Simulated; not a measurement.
Take Ga2S3 (space group P-3m1, No. 164) as the base.

```
CELL_PARAMETERS angstrom
      3.53716     0.00000     0.00000
     -1.76858     3.06327     0.00000
      0.00000     0.00000     9.22644
ATOMIC_POSITIONS crystal
  Ga 0.33333 0.66667 0.18451
  Ga 0.66667 0.33333 0.81549
  S  0.00000 0.00000 0.00000
  S  0.33333 0.66667 0.69297
  S  0.66667 0.33333 0.30703
```

Cartesian axes are those of the cell as printed.

Calculations: unnamed code, r2SCAN, PAW, cutoff 500 eV, without spin-orbit coupling or a dispersion correction. The relaxed cell is layered, with a van der Waals gap across c that r2SCAN alone describes only in part, so the stress along c is less certain than that in the plane.

The change: an isotropic linear strain of −0.99 %; the atoms relax in the strained cell.

Stress of the strained cell less that of the base (GPa, compression positive):
```
   2.16    0.00    0.00
   0.00    2.16    0.00
   0.00    0.00    0.32
```

Task: Which secant stiffness values (nonlinear terms included at this strain) does this give?

Result: With ΔP the mean of the diagonal stresses (compression positive), B = −ΔP/(ΔV/V₀) with ΔV/V₀ = -0.0294: B (at held cell shape, above the free-shape value) ≈ 53 GPa.

No symmetry-breaking start was tried, so stability is untested. Ga2S3 in this structure type is a model phase that may not exist.
